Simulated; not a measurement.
```cif
data_NiSi2
_chemical_formula_sum 'Ni1 Si2'
_space_group_name_H-M_alt 'P 1'
_space_group_IT_number 1
_cell_length_a 3.80890
_cell_length_b 3.80890
_cell_length_c 3.80890
_cell_angle_alpha 60.000
_cell_angle_beta 60.000
_cell_angle_gamma 60.000
loop_
_space_group_symop_operation_xyz
  'x, y, z'
loop_
_atom_site_label
_atom_site_type_symbol
_atom_site_fract_x
_atom_site_fract_y
_atom_site_fract_z
_atom_site_occupancy
Ni1 Ni 0.00000 0.00000 0.00000 1
Si1 Si 0.25000 0.25000 0.25000 1
Si2 Si 0.75000 0.75000 0.75000 1
```

**Question.** What linear thermal expansion coefficient does the quasi-harmonic free energy on PBEsol give at 850 K, and what isobaric heat capacity per mole of formula units and Grüneisen parameter?

**Answer.** α = 13.2 × 10⁻⁶ K⁻¹; C_P = 79.8 J/(mol K); γ = 1.77. The crystal is held in this phase throughout; melting and phase transitions are not modelled.
